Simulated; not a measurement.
ZrO2 (Pca2₁, No. 29) was calculated with PBEsol+SOC (PAW).

Run with plane-wave cutoff 520 eV, 6×6×6 k mesh, Fermi–Dirac smearing 0.01 eV, PAW data made under PBE.

Cell (relaxed with PBEsol):

Space group Pca2₁ (No. 29); a = 5.257 Å, b = 5.050 Å, c = 5.071 Å, α = β = γ = 90.00°

```
atom  site  symmetry       x       y       z
----  ----  --------  ------  ------  ------
Zr      4a         1  0.4687  0.7328  0.2473
O       4a         1  0.2681  0.4619  0.0000
O       4a         1  0.6329  0.0700  0.1087
```

Q: Give the computed band gap and Γ–Γ gap.

A: 
* **band gap**: 3.87 eV (on the SCF k mesh)
* **Γ–Γ gap**: 4.39 eV

Static lattice: no zero-point or thermal effects.

It cost roughly 5 core-minutes of CPU time.
